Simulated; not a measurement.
Starting geometry of a relaxation of a model of amorphous Ta16O39, as a machine-learned potential (CHGNet) and a short ab initio anneal left it, thermal displacements included (the thermostat lags, so the frame can be far hotter than the set 300 K). It is a model cell: composition and starting density were chosen by hand, and all elements were melted together. Formal charges leave 2 electrons over.

```xyz
55
Lattice="9.1726 0.0000 0.0000 0.0000 9.1726 0.0000 0.0000 0.0000 9.1726" Properties=species:S:1:pos:R:3 pbc="T T T"
Ta     0.1837     5.1289     6.7438
Ta     3.0605     0.8322     5.4197
Ta     5.9764     1.5404     3.1696
Ta     3.3976     3.4930     1.2628
Ta     2.2886     6.9560     5.4351
Ta     3.7383     3.6542     6.9659
Ta     7.6001     8.1116     1.4169
Ta     8.9807     0.6176     4.1776
Ta     1.8056     6.8183     0.0012
Ta     1.1543     1.5609     8.4384
Ta     6.8228     3.2992     8.4329
Ta     4.5903     6.9362     2.3706
Ta     6.0353     6.1695     6.1403
Ta     0.5741     3.6111     3.8383
Ta     7.0663     0.2758     6.9845
Ta     6.6758     4.7773     2.6963
O      2.3168     3.8219     2.9282
O      8.8318     3.7075     5.5057
O      6.5671     6.4314     1.4128
O      1.9745     4.1574     6.9880
O      5.6536     4.4315     7.1976
O      2.4761     1.8397     7.1822
O      8.2893     4.3459     8.2642
O      7.8046     6.1997     6.6541
O      8.7875     0.1799     6.3123
O      5.8486     8.3500     2.7479
O      1.1461     5.5869     4.8436
O      7.1491     0.9319     1.8665
O      2.7250     5.0806     0.2942
O      8.9575     2.1585     2.9024
O      6.2987     6.0160     4.2431
O      3.4061     7.5211     1.1928
O      4.5400     5.0918     2.1376
O      3.6143     6.9580     3.9801
O      1.3356     1.9353     4.8186
O      7.0771     8.5326     8.8017
O      6.2930     3.3680     3.8033
O      8.8155     8.3943     2.9548
O      8.4267     2.0029     8.2201
O      6.7912     3.4742     1.2069
O      4.5299     0.4122     4.3513
O      1.1200     6.7988     7.1827
O      0.2592     6.8737     0.8789
O      5.8343     8.0361     6.4838
O      2.9708     8.5028     6.6214
O      1.7872     2.4445     0.7516
O      1.6659     8.6033     4.6125
O      3.8258     5.5746     6.1578
O      4.4135     3.1480     8.7228
O      8.4832     5.0149     3.2122
O      4.0397     2.6750     5.3106
O      6.0862     1.8005     7.3342
O      7.0905     0.7551     4.7847
O      1.3477     8.9295     8.8642
O      4.5426     2.2028     2.0841
```

Calculation: PBE, scalar-relativistic without spin-orbit coupling (plane waves to 420 eV, PAW). Sampling: the zone centre alone; Fermi-Dirac width 0.02 eV; no spin polarisation. The cell is held.

Neighbours within Ta-Ta 3.12 Å, Ta-O 2.44 Å, O-O 1.58 Å count as bonded. Two cations that share two anions don't count as bonded, nor two that share one unless they lie closer than Ta-Ta 3.04 Å.

Q: What does the relaxation do?

A: The energy falls by 123 meV/atom in 13 steps, and the largest force component goes from 2.74 to 0.021 eV/Å. The calculation finished and met its thresholds. A later point on a denser mesh shows stress components of up to 3.7 GPa. Mean coordination at one set of cut-offs (metal atoms count anions alone where O, N, F or Cl are present): Ta 5.62 to 5.56, O 2.31 to 2.28. A later run seeded with moments lost them.

Q: Which 6 atoms move most, and how (Å, apart from the cell's own change and a common shift)?

A: 
| atom | dx | dy | dz |
|---|---|---|---|
| O45 | 0.67 | -0.05 | -0.49 |
| O29 | -0.68 | 0.03 | 0.44 |
| Ta3 | -0.39 | -0.17 | -0.44 |
| O32 | -0.02 | -0.26 | -0.53 |
| O49 | -0.15 | 0.54 | 0.09 |
| O55 | -0.23 | -0.17 | -0.47 |
